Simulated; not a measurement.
Output of an unnamed-code run (abridged):

```
WARN dft: RAYON_NUM_THREADS=1 ignored (pool sized by the plan → 1); use --threads N
Pseudopotentials: kind: paw
Pseudopotential: Al, paw, valence charge 11
Pseudopotential: P, paw, valence charge 5
Crystal: 8 atoms, lattice volume = 353.116 Å³
Basis set: ecut = 900 eV, 21695 PW (Γ), exchange–correlation on 90×120×540 points (8 copies of the dense FFT grid, shifted against one another)
Bands: 40, of which v1, the nominal top of the filled ones, is band 32 counted from 1 (31 counted from 0)
Symmetry: 1 space group operations
Space group: P1 (ITA 1), of the structure as read, at distance tolerance 7.1e-5 Å
k-points: 26 of 48 (time reversal used)
Initial density: superposition of atomic densities (neutral atoms: chi_scale 0, normalization atom)
Initial wavefunctions: pseudopotential atomic-orbital guess
Eigensolver: davidson
Functional: x = pbe(κ = 0.804, μ = 0.2195149727645171), c = pbe(β = 0.06672455060314922)
SCF iter   1: F=—  HF=-12750.069555 eV  |F-HF|=—  |Δ(HF+E_count)|=         —  Δρ=3.67e-2  dr2=5.32e1  ethr=3.10e-3  ⟨swp⟩=11.0  Hψ=5702  notcnv=0  defer=10
all-band conjugate gradients solve this SCF's bands
preconditioner: auto → LDOS
SCF iter   2: F=—  HF=-12748.518123 eV  |F-HF|=—  |Δ(HF+E_count)|=    1.55e0  S|Δr|=    0.00e0  Δρ=1.98e-2  dr2=2.08e1  ethr=3.10e-3  ⟨swp⟩=4.3  Hψ=2092  notcnv=0  defer=64
SCF iter   3: F=—  HF=-12747.684440 eV  |F-HF|=—  |Δ(HF+E_count)|=   8.34e-1  S|Δr|=    0.00e0  Δρ=7.35e-3  dr2=8.70e-1  ethr=3.10e-3  ⟨swp⟩=4.1  Hψ=2010  notcnv=0  defer=54
SCF iter   4: F=—  HF=-12747.568808 eV  |F-HF|=—  |Δ(HF+E_count)|=   1.16e-1  S|Δr|=    0.00e0  Δρ=2.99e-3  dr2=1.30e-1  ethr=1.36e-3  ⟨swp⟩=3.1  Hψ=1506  notcnv=0  defer=56
SCF iter   5: F=—  HF=-12747.565969 eV  |F-HF|=—  |Δ(HF+E_count)|=   2.84e-3  S|Δr|=    0.00e0  Δρ=2.11e-3  dr2=1.89e-1  ethr=2.03e-4  ⟨swp⟩=2.9  Hψ=1523  notcnv=0  defer=56
SCF iter   6: F=—  HF=-12747.562157 eV  |F-HF|=—  |Δ(HF+E_count)|=   3.81e-3  S|Δr|=    0.00e0  Δρ=8.58e-4  dr2=1.84e-2  ethr=2.03e-4  ⟨swp⟩=1.0  Hψ=995  notcnv=0  defer=56
SCF iter   7: F=—  HF=-12747.561475 eV  |F-HF|=—  |Δ(HF+E_count)|=   6.82e-4  S|Δr|=    0.00e0  Δρ=1.79e-4  dr2=4.83e-4  ethr=2.88e-5  ⟨swp⟩=1.2  Hψ=987  notcnv=0  defer=56
SCF iter   8: F=—  HF=-12747.561423 eV  |F-HF|=—  |Δ(HF+E_count)|=   5.24e-5  S|Δr|=    0.00e0  Δρ=9.38e-5  dr2=1.11e-4  ethr=7.55e-7  ⟨swp⟩=2.0  Hψ=1385  notcnv=0  defer=56
SCF iter   9: F=—  HF=-12747.561413 eV  |F-HF|=—  |Δ(HF+E_count)|=   9.49e-6  S|Δr|=    0.00e0  Δρ=3.10e-5  dr2=3.65e-5  ethr=1.74e-7  ⟨swp⟩=2.5  Hψ=1452  notcnv=0  defer=56
SCF iter  10: F=—  HF=-12747.561350 eV  |F-HF|=—  |Δ(HF+E_count)|=   6.36e-5  S|Δr|=    0.00e0  Δρ=1.07e-5  dr2=2.77e-6  ethr=5.70e-8  ⟨swp⟩=1.1  Hψ=1042  notcnv=0  defer=56
SCF iter  11: F=—  HF=-12747.561350 eV  |F-HF|=—  |Δ(HF+E_count)|=   2.54e-8  S|Δr|=    0.00e0  Δρ=5.52e-6  dr2=6.77e-7  ethr=4.33e-9  ⟨swp⟩=2.0  Hψ=1154  notcnv=0  defer=56
SCF iter  12: F=—  HF=-12747.561349 eV  |F-HF|=—  |Δ(HF+E_count)|=   6.76e-8  S|Δr|=    0.00e0  Δρ=2.68e-6  dr2=1.27e-7  ethr=1.06e-9  ⟨swp⟩=2.1  Hψ=1203  notcnv=0  defer=56
SCF iter  13: F=-12747.561349 eV  HF=-12747.561349 eV  |F-HF|=1.17e-8  |Δ(HF+E_count)|=   1.49e-8  S|Δr|=    0.00e0  Δρ=1.27e-6  dr2=1.41e-8  ethr=1.56e-10  ⟨swp⟩=20.4  Hψ=5739  notcnv=0
SCF 1 converged in 13 iterations: F = -12747.561349 eV  dr2 = 1.41e-8
SCF converged after 13 iterations
Stability not checked (fill_not_monotonic)
Free energy (F): -12747.561349 eV
Harris-Foulkes:  -12747.561349 eV  (|F-HF|=1.17e-8)
Internal energy: -12747.560616 eV  (E = F + TS)
E sigma→0 (E₀):  -12747.561105 eV
Entropy (-TS):   -0.000733 eV (-0.092 meV/atom)
Fermi energy:    -0.063677 eV
Step filling:    the computed levels leave a gap of 0.0076 eV = 0.2 smearing widths
--- Per-component energies (eV) ---
  E_band       = -2520.333787
  E_kinetic    = 1266.617416
  E_local      = -39326.265617  (includes V_loc(G=0)·N_el)
  E_nonlocal   = 1529.080004
  E_hartree    = 17419.842023
  E_xc         = -675.680128
  E_vxc        = -602.339202  (∫ρ·V_xc dr)
  E_paw        = -3408.892114  (= ΣΔE_a)
  E_vpaw       = -227.096062  (= ΣTr[D̂ρ^β])
  E_aug_tail   = -0.000088  (compensation charges beyond the density's cutoff)
  E_ewald      = 10447.737887
  E_smearing   = -0.000733  (= −TS)
  E_closure    = 0.000000  (closes the sum)
  Σ components = -12747.561349   (vs F -12747.561349, Δ=0.00e0)
--- Forces (eV/Å), atoms counted from 1 ---
  atom   1  Al     0.35170485    -0.34985234    -0.71382807
  atom   2  Al    -0.07132962     0.15518961    -0.32056650
  atom   3  Al    -0.40077755     0.00265962     0.36381167
  atom   4  Al    -0.51949672    -0.15043118     0.12735124
  atom   5  P      0.07930080     0.00089573    -0.05069783
  atom   6  P     -0.39700086    -0.20535774     0.44993264
  atom   7  P      0.50751717     0.46019988     0.40197280
  atom   8  P      0.45008169     0.08669243    -0.25797561
  max |Σ_I F_I| component: 3.99e-6 eV/Å
--- Stress (GPa, compression-positive) ---
        0.757289      -0.018663      -0.288245
       -0.018663      -0.584121       0.196395
       -0.288245       0.196395       1.018191
  P = ⅓ Tr σ = 0.3971 GPa (3.971 kbar)
  The stress holds the Pulay correction. Without it, at fixed plane waves, as pw.x and ABINIT print it: P = 0.3949 GPa
--- Band table (eV; the first three rows and the last of 26) ---
  k-point 0: bands = ["-103.6705", "-103.3846", "-102.8713", "-102.1390", "-65.1974", "-65.1253", "-65.0944", "-64.8594", "-64.8521", "-64.8299", "-64.3401", "-64.3363", "-64.3218", "-63.6208", "-63.6117", "-63.5668", "-12.0329", "-11.2611", [...]
  k-point 1: bands = ["-103.6705", "-103.3846", "-102.8713", "-102.1390", "-65.1974", "-65.1253", "-65.0944", "-64.8594", "-64.8521", "-64.8299", "-64.3401", "-64.3363", "-64.3218", "-63.6208", "-63.6117", "-63.5668", "-11.8443", "-11.1053", [...]
  k-point 2: bands = ["-103.6705", "-103.3846", "-102.8713", "-102.1390", "-65.1975", "-65.1253", "-65.0944", "-64.8595", "-64.8521", "-64.8299", "-64.3402", "-64.3363", "-64.3217", "-63.6209", "-63.6117", "-63.5668", "-11.3367", "-10.7522", [...]
  k-point 25: bands = ["-103.6705", "-103.3846", "-102.8713", "-102.1390", "-65.1974", "-65.1253", "-65.0946", "-64.8594", "-64.8521", "-64.8300", "-64.3401", "-64.3363", "-64.3219", "-63.6208", "-63.6117", "-63.5670", "-10.8295", "-10.6759", [...]
```

The structure:

```
CELL_PARAMETERS angstrom
      3.86997     0.00000     0.00000
     -3.86997     3.86997     0.00000
      0.00000     0.00000    23.57770
ATOMIC_POSITIONS crystal
  Al 0.99180 0.99788 0.47165
  Al 0.00256 0.50044 0.35559
  Al 0.00842 0.00393 0.70204
  Al 0.00896 0.50149 0.58510
  P  0.50632 0.50617 0.29908
  P  0.51031 0.00513 0.41351
  P  0.48167 0.48785 0.52819
  P  0.48996 0.99712 0.64484
```

Task: Write an input that gives this output.

Result: Other spellings and defaults could give the same log, and not every line can be read from it. The input that was run (DFT, PBE, plane waves, harder PAW files (source: dft)):

Unnamed-code input:
```yaml
# AlP
crystal:
  lattice:
    - [3.869974, 0.000000, 0.000000]
    - [-3.869974, 3.869974, 0.000000]
    - [0.000000, 0.000000, 23.577700]
  atoms:
    - { symbol: Al, position_ang: [-0.023541, -0.008200, 11.120422] }
    - { symbol: Al, position_ang: [-1.926802, 1.936698, 8.384065] }
    - { symbol: Al, position_ang: [0.017384, 0.015209, 16.552418] }
    - { symbol: Al, position_ang: [-1.906051, 1.940738, 13.795194] }
    - { symbol: P, position_ang: [0.000580, 1.958849, 7.051642] }
    - { symbol: P, position_ang: [1.955026, 0.019861, 9.749544] }
    - { symbol: P, position_ang: [-0.023901, 1.887955, 12.453623] }
    - { symbol: P, position_ang: [1.907309, -0.011161, 15.203868] }
basis:
  ecutwfc: 900.0
kpoints:
  mp_grid: { grid: [8, 6, 1] }
hamiltonian:
  xc: pbe
  pseudopotentials: { kind: paw, source: dft }
scf:
  occupations: { method: cold, width: 0.05 }
output:
  forces: true
  eigenvalues: true
  stress: true
```

The starting cell comes from a database of computed structures (which also holds hypothetical and non-ambient phases and stackings), without a prior relaxation at this level. The slab is cut from that crystal, and its faces are unrelaxed. Its atoms were displaced at random. Spin polarisation is off, though cut faces can carry moments; the slab shows no gap. The two faces of this cut differ, and no dipole correction was used.

The unnamed code is an electronic-structure program.
